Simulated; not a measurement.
The parent structure is TiSe2 in the CdI2 type structure (space group P-3m1, No. 164; a = 3.5434 Å, c = 6.0755 Å; layered, stacked along the Cartesian z axis).

Method: r2SCAN+rVV10, spin-orbit coupling left out.

Before the change:

| Property | Result |
|---|---|
| In-plane lattice parameter a | 3.543 Å |
| Shortest interatomic distance | 2.549 Å |

Modification: a free-standing slab of 2 layers (6 atoms, 3 a layer) is cut normal to the stacking axis, with 15 Å of vacuum and the in-plane cell relaxed.

Question: How does this affect the excess energy per area of both faces?

Answer: The excess energy per area of both faces (slab less bulk energy over the cell's area: twice a surface energy) amounts to 0.4 J/m² (uncertain by up to 0.09 J/m²).

Question: What does the calculation give for the in-plane lattice parameter a after the change?

Answer: The in-plane lattice parameter a decreases by 0.002 Å, from 3.543 Å to 3.541 Å.

Question: Predict the new shortest interatomic distance.

Answer: The shortest interatomic distance shrinks by 0.002 Å (2.549 Å → 2.547 Å).

Slab and bulk use different k-meshes, which limits the precision of the excess energy. No phonon test of stability was made. All final runs are without spin polarisation.
